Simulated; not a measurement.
# BeTe, response to strain

Start from BeTe in the zinc blende structure (space group F-43m, No. 216; a = 5.6568 Å). Axes: x, y, z lie along the cube axes.

Strains are applied to the cell and any free atomic positions relax; under biaxial strain the out-of-plane vector relaxes too.

Calculations: r2SCAN (plane waves to 500 eV, PAW, no spin-orbit coupling).

Candidates:
(a) biaxial strain −1.67 %, plane normal [111], relaxed out of plane
(b) biaxial strain −2.50 %, plane normal [111], relaxed out of plane
(c) biaxial strain −1.25 %, plane normal [111], relaxed out of plane

Notes on the quantities. in-plane stress: mean in-plane stress (compression positive).

Q: Order them by in-plane stress, lowest first.

A: (c) biaxial strain −1.25 %, plane normal [111], relaxed out of plane (+1.9 GPa), (a) biaxial strain −1.67 %, plane normal [111], relaxed out of plane (+2.6 GPa), (b) biaxial strain −2.50 %, plane normal [111], relaxed out of plane (+4.0 GPa)

No phonon test of stability was made.

The program is a code for electronic structure.
